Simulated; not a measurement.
An input (PBEsol/PAW, scalar-relativistic without spin-orbit coupling, earlier PAW set):

Input:
```yaml
crystal:
  lattice:
    - [6.141780193, 0, 0]
    - [0, 6.0357559139, 0]
    - [-2.5740625747, 0, 5.6238889647]
  atoms:
    - { symbol: Fe, position: [0.2846321812, 0.9916434261, 0.2931255066] }
    - { symbol: Fe, position: [0.7153678188, 0.0083565739, 0.7068744934] }
    - { symbol: Fe, position: [0.7153678188, 0.4916434261, 0.2068744934] }
    - { symbol: Fe, position: [0.2846321812, 0.5083565739, 0.7931255066] }
    - { symbol: Te, position: [0.1527764806, 0.3696099826, 0.3676752842] }
    - { symbol: Te, position: [0.8472235194, 0.6303900174, 0.6323247158] }
    - { symbol: Te, position: [0.8472235194, 0.8696099826, 0.1323247158] }
    - { symbol: Te, position: [0.1527764806, 0.1303900174, 0.8676752842] }
    - { symbol: As, position: [0.356733366, 0.651144003, 0.1624321276] }
    - { symbol: As, position: [0.643266634, 0.348855997, 0.8375678724] }
    - { symbol: As, position: [0.643266634, 0.151144003, 0.3375678724] }
    - { symbol: As, position: [0.356733366, 0.848855997, 0.6624321276] }
basis: { ecutwfc: 420, ecutrho_ratio: 4, xc_grid: 2, fft_grid_basis: typed }
kpoints: { mp_grid: { grid: [5, 5, 5] } }
hamiltonian:
  xc: pbesol
  dispersion: none
  pseudopotentials: { paw: { folder: ./paw }, kind: paw }
scf: { occupations: { method: fermi_dirac, width: 0.05 }, convergence: { dr2_threshold: 0.0000000012 } }
output: { forces: true, stress: true }
```

Question: Which symmetry and how many k-points will the program report, and about how many plane waves at Γ?

Answer: Space group P21/c (ITA 14) with 4 operations, k-points 39 of 125, and 4077 plane waves at Γ.

Stability against distortions was not tested. Seeded moments were not kept for the base. The final runs are not spin-polarised. The cell is FeTeAs (space group P2_1/c, No. 14; non-magnetic; a cell from a computed database, its experimental status unchecked).
